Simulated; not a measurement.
Electronic density of states of amorphous carbon (C$_{128}$), density 2.28 g/cm³, on a 2×2×2 Γ-centred mesh with a Gaussian width of 0.1 eV; energies count from the Fermi level. Cell and mesh are small, so fine structure isn't converged. Calculation: PBE-D3(BJ), scalar-relativistic without spin-orbit coupling (plane waves to 420 eV, PAW). Sampling: a 2×2×2 Γ-centred mesh; Fermi-Dirac width 0.01 eV; collinear spin, started from moments on atoms (at the end a net moment of 0.5 μB, with unpaired spins of both signs, a broken-symmetry state; no other order was tried). In the spin-polarised cell the level spacing at the Fermi energy can part levels of unlike spin. The levels at the Fermi energy are partly filled. A closed spacing in one fast-quenched cell at PBE doesn't show the material to be a metal.

It comes from a melt-quench run on a machine-learned potential (CHGNet), relaxed afterwards by DFT. The hot cell started wider than the set density and was brought back towards it in steps. It is the lowest in DFT energy of 4 quenches. It is a model cell: composition and starting density were chosen by hand, and all elements were melted together. The geometry includes D3(BJ) dispersion. A short ab initio anneal came between quench and relaxation. Its density started from a set value of 2.80 and ended at 2.28 g/cm³. The simulated quench (nominally 430 K/ps over its main leg) is rapid and tends to freeze in more defects than a deposited or slowly cooled glass has. A cell of this size samples the disorder only roughly. Volume and shape were free in the relaxation. On a 2×2×2 Γ-centred mesh force components of up to 0.18 eV/Å stay, since the relaxation ran on one k-point at (1/4, 1/4, 1/4).

```csv
E - EF (eV),states/(eV atom)
-12.00,0.18
-11.90,0.17
-11.80,0.16
-11.70,0.15
-11.60,0.15
-11.50,0.15
-11.40,0.16
-11.30,0.17
-11.20,0.17
-11.10,0.16
-11.00,0.16
-10.90,0.15
-10.80,0.17
-10.70,0.19
-10.60,0.20
-10.50,0.19
-10.40,0.17
-10.30,0.18
-10.20,0.20
-10.10,0.19
-10.00,0.18
-9.90,0.19
-9.80,0.22
-9.70,0.23
-9.60,0.21
-9.50,0.20
-9.40,0.19
-9.30,0.20
-9.20,0.21
-9.10,0.22
-9.00,0.22
-8.90,0.22
-8.80,0.23
-8.70,0.23
-8.60,0.22
-8.50,0.23
-8.40,0.23
-8.30,0.24
-8.20,0.25
-8.10,0.27
-8.00,0.26
-7.90,0.26
-7.80,0.28
-7.70,0.30
-7.60,0.30
-7.50,0.29
-7.40,0.28
-7.30,0.28
-7.20,0.32
-7.10,0.33
-7.00,0.31
-6.90,0.29
-6.80,0.29
-6.70,0.31
-6.60,0.34
-6.50,0.31
-6.40,0.31
-6.30,0.35
-6.20,0.36
-6.10,0.39
-6.00,0.40
-5.90,0.38
-5.80,0.36
-5.70,0.35
-5.60,0.35
-5.50,0.36
-5.40,0.35
-5.30,0.33
-5.20,0.33
-5.10,0.34
-5.00,0.32
-4.90,0.35
-4.80,0.35
-4.70,0.36
-4.60,0.38
-4.50,0.37
-4.40,0.33
-4.30,0.30
-4.20,0.29
-4.10,0.27
-4.00,0.25
-3.90,0.24
-3.80,0.26
-3.70,0.26
-3.60,0.24
-3.50,0.20
-3.40,0.21
-3.30,0.23
-3.20,0.21
-3.10,0.22
-3.00,0.19
-2.90,0.18
-2.80,0.18
-2.70,0.18
-2.60,0.21
-2.50,0.24
-2.40,0.23
-2.30,0.21
-2.20,0.19
-2.10,0.18
-2.00,0.19
-1.90,0.20
-1.80,0.19
-1.70,0.20
-1.60,0.18
-1.50,0.15
-1.40,0.16
-1.30,0.15
-1.20,0.17
-1.10,0.18
-1.00,0.17
-0.90,0.17
-0.80,0.14
-0.70,0.17
-0.60,0.19
-0.50,0.15
-0.40,0.12
-0.30,0.15
-0.20,0.15
-0.10,0.13
0.00,0.14
0.10,0.13
0.20,0.13
0.30,0.12
0.40,0.11
0.50,0.12
0.60,0.12
0.70,0.11
0.80,0.10
0.90,0.12
1.00,0.13
1.10,0.14
1.20,0.15
1.30,0.15
1.40,0.15
1.50,0.15
1.60,0.14
1.70,0.13
1.80,0.13
1.90,0.12
2.00,0.11
2.10,0.13
2.20,0.11
2.30,0.14
2.40,0.19
2.50,0.16
2.60,0.14
2.70,0.14
2.80,0.15
2.90,0.17
3.00,0.17
3.10,0.20
3.20,0.18
3.30,0.15
3.40,0.14
3.50,0.14
3.60,0.13
3.70,0.14
3.80,0.14
3.90,0.14
4.00,0.17
4.10,0.17
4.20,0.18
```
